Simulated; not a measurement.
System: LuAlN2 (model structure, started from the ScAlN2 type, P3m1, No. 156, 4 atoms in the cell). Method: dielectric-dependent PBEsol hybrid (plane waves, PAW).

Settings: plane-wave cutoff 460 eV, 9×9×6 k mesh (along the axes of the cell as run), Fermi–Dirac smearing 0.01 eV, exact-exchange fraction 0.166 as found, scalar-relativistic PAW data made under PBE.

Cell (relaxed with PBEsol):

```yaml
crystal:
  lattice:
    - [3.39808, 0.00000, 0.00000]
    - [-1.69904, 2.94282, 0.00000]
    - [0.00000, 0.00000, 5.34375]
  atoms:
    - { symbol: Lu, position: [0.33333, 0.66667, 0.99435] }
    - { symbol: N, position: [0.33333, 0.66667, 0.41371] }
    - { symbol: Al, position: [0.66667, 0.33333, 0.50642] }
    - { symbol: N, position: [0.66667, 0.33333, 0.85553] }
```

Task: What does this level give for the band gap?

Result: 
- band gap = 3.34 eV (on the SCF k mesh)

Note: the relaxation could raise the start's symmetry but not lower it, so the cell can be a saddle point; cell and atoms aren't relaxed at this level (largest force component 0.20 eV/Å, pressure -0.6 GPa).

Spin–orbit coupling is not included.

Computed values are for the static lattice.

A model structure was made by putting elements into a prototype or built by hand; it is no filed structure, need not be a known phase, and can be a saddle point held by its symmetry.
